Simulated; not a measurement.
Reference: GaN (F-43m), PBEsol, rigid bands (plane waves, PAW, scalar-relativistic); axes and stresses refer to this cell.

```
GaN
1.0
    0.00000     2.24918     2.24918
    2.24918     0.00000     2.24918
    2.24918     2.24918     0.00000
Ga N
1 1
Direct
  0.00000   0.00000   0.00000
  0.75000   0.75000   0.75000
```

The Seebeck coefficient, p-type 1e19 cm⁻³ comes out as 433 μV/K and the hole conductivity mass is 0.94 mₑ. The electron conductivity mass is 0.167 mₑ.

Task: Change: functional PBE, cell relaxed with it. What happens to Seebeck coefficient, p-type 1e19 cm⁻³, hole conductivity mass, electron conductivity mass?

Result: Seebeck coefficient, p-type 1e19 cm⁻³ moves little, to 437 μV/K; hole conductivity mass rises to 0.97 mₑ; electron conductivity mass decreases to 0.154 mₑ.

Task: Change: functional r2SCAN on the same cell. What happens to Seebeck coefficient, p-type 1e19 cm⁻³, hole conductivity mass, electron conductivity mass?

Result: Seebeck coefficient, p-type 1e19 cm⁻³ moves little, to 432 μV/K; hole conductivity mass moves little, to 0.93 mₑ; electron conductivity mass increases to 0.182 mₑ.

Masses are for dilute carriers at 300 K, harmonic means over directions unless an axis is named. Seebeck coefficients are for the stated density at 300 K, with one relaxation time for all states and whether or not that doping can be reached. Spin-orbit coupling is left out unless a row names it. 

GaN (F-43m) is not the form stable at room temperature and pressure; it is a metastable, high-pressure, high- or low-temperature or hypothetical form.
